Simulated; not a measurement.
**A computed series for CdS: response to strain**

Take CdS in the zinc blende structure (space group F-43m, No. 216) as the base.

```
CELL_PARAMETERS angstrom
      0.00000     2.91212     2.91212
      2.91212     0.00000     2.91212
      2.91212     2.91212     0.00000
ATOMIC_POSITIONS crystal
  Cd 0.00000 0.00000 0.00000
  S  0.25000 0.25000 0.25000
```

Cartesian axes are those of the cell as printed.

Strains are applied to the cell and any free atomic positions relax.

Calculations: Kohn–Sham DFT with the PBEsol functional, run with PAW and 420 eV plane waves, no spin-orbit coupling.

Candidates:
(a) tensor shear ε_xy = +0.29 %
(b) tensor shear ε_xy = +1.71 %
(c) tensor shear ε_xy = +2.00 %
(d) tensor shear ε_xy = +1.43 %

Notes on the quantities. energy relative to the base: free energy F.

Task: Order them by energy relative to the base, lowest first.

Result: (a) tensor shear ε_xy = +0.29 % (+0.1 meV/atom), (d) tensor shear ε_xy = +1.43 % (+1.7 meV/atom), (b) tensor shear ε_xy = +1.71 % (+2.4 meV/atom), (c) tensor shear ε_xy = +2.00 % (+3.2 meV/atom)

No phonon test of stability was made.
